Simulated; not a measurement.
Results of PBE-D3(BJ) (plane waves, PAW) for antifluorite Li2Se.

Run with plane-wave cutoff 520 eV, 10×10×10 k mesh, Fermi–Dirac smearing 0.01 eV, scalar-relativistic PAW data made under PBE.

Cell (relaxed at this level):

```
Li2Se
1.0
    0.00000     2.92858     2.92858
    2.92858     0.00000     2.92858
    2.92858     2.92858     0.00000
Li Se
2 1
Direct
  0.25000   0.25000   0.25000
  0.75000   0.75000   0.75000
  0.00000   0.00000   0.00000
```

Estimate the bulk modulus, band gap, smallest direct gap on the k points sampled and pressure derivative B′ of the bulk modulus that the calculation returns.


bulk modulus: 38.8 GPa
band gap: 2.91 eV (indirect)
smallest direct gap on the k points sampled: 3.71 eV
pressure derivative B′ of the bulk modulus: 3.9

Spin–orbit coupling is not included.

Computed values are for the static lattice.
